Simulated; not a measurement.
Take PbTiO₃ (space group P4mm, No. 99; a = 3.842 Å, c = 4.487 Å) as the base.

All numbers come from an electronic-structure code, r2SCAN, PAW, cutoff 500 eV, no spin-orbit coupling.

Before the change:

| Property | Value |
|---|---|
| Smallest direct gap | 3.16 eV |
| Width of the top valence band | 1.61 eV |

One thing is altered: a hydrostatic pressure of 75 GPa.

Task: What happens to the smallest direct gap?

Result: The smallest direct gap shrinks by 1.83 eV (3.16 eV → 1.33 eV).

Task: Predict the new width of the top valence band.

Result: The width of the top valence band increases by 0.646 eV (1.61 eV → 2.25 eV).

Task: How does this affect the hole mass?

Result: The hole mass is 0.17 mₑ along k, 0.68 mₑ across (at X).

Spin-orbit coupling, missing from the scalar runs, can matter with Pb. Load acts through the strain it causes; cell and atoms are relaxed under it. Effective masses come from finite differences of ±0.01 Å⁻¹. Along k means along the line from Γ to the band edge. Stability against distortions was not tested. Competing high-pressure phases were not computed. The final runs are not spin-polarised. Along this pressure series the structure jumps between pressure 30 GPa and pressure 50 GPa; cells beyond that are another form of it.
